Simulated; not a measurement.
An input (PBEsol/PAW, no spin-orbit coupling):

Input:
```yaml
crystal:
  lattice:
    - [0, 2.54785591, 2.6247614196]
    - [2.6247614196, 0, 2.6247614196]
    - [2.6247614196, 2.54785591, 0]
  atoms:
    - { symbol: La, position: [0.5, 0.5, 0.5] }
    - { symbol: N, position: [0, 0, 0] }
basis: { ecutwfc: 420, ecutrho_ratio: 4, xc_grid: 2, fft_grid_basis: typed }
kpoints: { mp_grid: { grid: [19, 19, 19] } }
hamiltonian:
  xc: pbesol
  dispersion: none
  pseudopotentials: { kind: paw }
scf: { occupations: { method: fermi_dirac, width: 0.1 }, convergence: { dr2_threshold: 0.0000000002 } }
relax: { f_tol: 0.005, max_steps: 50 }
output: { forces: true, stress: true }
checkpoint: { write: state.ck, write_every: 1000 }
```

Task: Which symmetry and how many k-points will the program report, and about how many plane waves at Γ?

Result: Space group I4/mmm (ITA 139) with 16 operations, k-points 550 of 6859, and 693 plane waves at Γ.

Task: And the final pressure?

Result: 4.19 GPa (compression positive).

The cells carry an imposed strain or load. Stability against distortions was not tested. The final runs are not spin-polarised. The cell was made from LaN in the rock salt structure (space group Fm-3m, No. 225; a model cell) by this change: uniaxial strain ε_yy = −2.93 %.
